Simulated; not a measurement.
# Input and output of a self-consistent single point for MoIr (P-6m2, 2 atoms in the cell) (unnamed code)

Computed with LDA (PW92), PAW files made with PBE (plane waves; the unnamed code).

Input as run:

Unnamed-code input:
```yaml
# MoIr
crystal:
  lattice:
    - [2.792050, 0.000000, 0.000000]
    - [-1.396025, 2.417986, 0.000000]
    - [0.000000, 0.000000, 4.469920]
  atoms:
    - { symbol: Mo, position_ang: [0.000000, 0.000000, 0.000000] }
    - { symbol: Ir, position_ang: [-0.000001, 1.611991, 2.234960] }
kpoints:
  mp_grid: { grid: [18, 18, 10] }
hamiltonian:
  xc: lda
  pseudopotentials: { paw: { folder: ./paw }, kind: paw }
scf:
  occupations: { method: fermi_dirac, width: 0.05 eV }
output:
  forces: true
  eigenvalues: true
  stress: true
```

Output, abridged:

```
WARN basis.ecutwfc = 420 eV, the default
WARN dft: RAYON_NUM_THREADS=1 ignored (pool sized by the plan → 1); use --threads N
Pseudopotentials: kind: paw
Pseudopotential: Mo, paw, valence charge 14
Pseudopotential: Ir, paw, valence charge 17
Crystal: 2 atoms, lattice volume = 30.177 Å³
Basis set: ecut = 420 eV, 603 PW (Γ)
Bands: 20, of which v1, the nominal top of the filled ones, is band 16 counted from 1 (15 counted from 0)
Symmetry: 12 space group operations
Space group: P-6m2 (ITA 187), of the structure as read, at distance tolerance 3.1e-5 Å
k-points: 222 of 3240 (time reversal used)
PAW frozen core: Mo, regenerated for the run's functional, and the local potential with it
PAW frozen core: Ir, regenerated for the run's functional, and the local potential with it
Initial density: superposition of atomic densities (chi_scale 0.1, normalization cell, long waves kept (reshape's long-wave potential 0.00 eV rms))
Initial wavefunctions: pseudopotential atomic-orbital guess
Eigensolver: davidson
Functional: x = slater, c = lda
SCF iter   1: F=—  HF=-16508.857497 eV  |F-HF|=—  |Δ(HF+E_count)|=         —  Δρ=9.60e-2  dr2=4.15e0  ethr=3.10e-3  ⟨swp⟩=4.3  Hψ=17514  notcnv=0
all-band conjugate gradients solve this SCF's bands
preconditioner: auto → none
SCF iter   2: F=—  HF=-16508.234738 eV  |F-HF|=—  |Δ(HF+E_count)|=   6.23e-1  Δρ=6.45e-2  dr2=2.23e0  ethr=3.10e-3  ⟨swp⟩=2.3  Hψ=7781  notcnv=0  defer=9
SCF iter   3: F=—  HF=-16507.807542 eV  |F-HF|=—  |Δ(HF+E_count)|=   4.27e-1  Δρ=7.18e-3  dr2=1.53e-2  ethr=3.10e-3  ⟨swp⟩=2.2  Hψ=7149  notcnv=0  defer=9
SCF iter   4: F=—  HF=-16507.804582 eV  |F-HF|=—  |Δ(HF+E_count)|=   2.96e-3  Δρ=1.36e-3  dr2=3.05e-4  ethr=4.94e-5  ⟨swp⟩=2.4  Hψ=9304  notcnv=0  defer=9
SCF iter   5: F=—  HF=-16507.804768 eV  |F-HF|=—  |Δ(HF+E_count)|=   1.86e-4  Δρ=2.85e-4  dr2=2.08e-5  ethr=9.85e-7  ⟨swp⟩=2.1  Hψ=6839  notcnv=0  defer=9
SCF iter   6: F=—  HF=-16507.804771 eV  |F-HF|=—  |Δ(HF+E_count)|=   2.72e-6  Δρ=5.65e-5  dr2=2.42e-6  ethr=6.73e-8  ⟨swp⟩=2.6  Hψ=7794  notcnv=0  defer=9
SCF iter   7: F=-16507.804771 eV  HF=-16507.804771 eV  |F-HF|=6.56e-8  |Δ(HF+E_count)|=   4.25e-7  Δρ=1.47e-5  dr2=7.30e-8  ethr=3.23e-10  ⟨swp⟩=3.2  Hψ=18649  notcnv=0
SCF 1 converged in 7 iterations: F = -16507.804771 eV  dr2 = 7.30e-8
SCF converged after 7 iterations
Free energy (F): -16507.804771 eV
Harris-Foulkes:  -16507.804771 eV  (|F-HF|=6.56e-8)
Internal energy: -16507.790361 eV  (E = F + TS)
E sigma→0 (E₀):  -16507.797566 eV
Entropy (-TS):   -0.014410 eV (-7.205 meV/atom)
Fermi energy:    22.368141 eV
--- Per-component energies (eV) ---
  E_band       = -168.804465
  E_kinetic    = 961.395929
  E_local      = -1972.520830  (includes V_loc(G=0)·N_el)
  E_nonlocal   = 349.488816
  E_hartree    = 708.937170
  E_xc         = -404.229228
  E_vxc        = -475.870040  (∫ρ·V_xc dr)
  E_paw        = -12093.530945  (= ΣΔE_a)
  E_vpaw       = -449.167778  (= ΣTr[D̂ρ^β])
  E_aug_tail   = 0.000381  (compensation charges beyond the density's cutoff)
  E_ewald      = -4058.216153
  E_core_change = 0.884499  (= ΣΔE_core)
  E_smearing   = -0.014410  (= −TS)
  E_closure    = 0.000000  (closes the sum)
  Σ components = -16507.804771   (vs F -16507.804771, Δ=0.00e0)
--- Forces (eV/Å), atoms counted from 1 ---
  atom   1  Mo     0.00000000     0.00000000     0.00000000
  atom   2  Ir     0.00000000    -0.00000000     0.00000000
  max |Σ_I F_I| component: 1.85e-17 eV/Å
--- Stress (GPa, compression-positive) ---
      -17.042978       0.000000       0.000000
        0.000000     -17.042978       0.000000
        0.000000       0.000000     -15.354987
  P = ⅓ Tr σ = -16.4803 GPa (-164.803 kbar)
  The stress holds the Pulay correction. Without it, at fixed plane waves, as pw.x and ABINIT print it: P = -16.5050 GPa
--- Band table (eV; the first three rows and the last of 222) ---
  k-point 0: bands = ["-70.2587", "-38.4695", "-26.9801", "-26.7602", "-26.7602", "-12.6674", "-11.9434", "-11.9434", "13.1714", "16.2605", "19.3076", "19.3076", "20.3528", "21.0250", "21.0250", "21.7865", "21.7865", "23.1136", "24.8796", "24.8796"]
  k-point 1: bands = ["-70.2587", "-38.4698", "-26.9787", "-26.7601", "-26.7601", "-12.6722", "-11.9435", "-11.9435", "13.2669", "16.3016", "19.2825", "19.2825", "20.2803", "20.9456", "20.9456", "21.9160", "21.9160", "22.7716", "24.8890", "24.8890"]
  k-point 2: bands = ["-70.2587", "-38.4705", "-26.9749", "-26.7601", "-26.7601", "-12.6849", "-11.9437", "-11.9437", "13.5349", "16.4202", "19.2250", "19.2250", "20.0632", "20.7750", "20.7750", "21.9714", "22.2266", "22.2266", "24.8939", "24.8939"]
  k-point 221: bands = ["-70.2257", "-38.2720", "-27.0798", "-27.0737", "-26.9061", "-12.7339", "-12.7289", "-12.4892", "17.6228", "17.6294", "18.1943", "18.2548", "18.8871", "20.8998", "21.6413", "22.1322", "23.5705", "25.0982", "29.8554", "30.7753"]
```

The run converged in 7 iterations.

The starting cell comes from a database of computed structures (which also holds hypothetical and non-ambient phases and stackings), without a prior relaxation at this level. Spin-orbit coupling is off. Spin polarisation is off. With a pressure of about -16 GPa the cell is away from its equilibrium volume at this level. The unnamed code's pressure includes its estimate of the finite-basis (Pulay) stress.
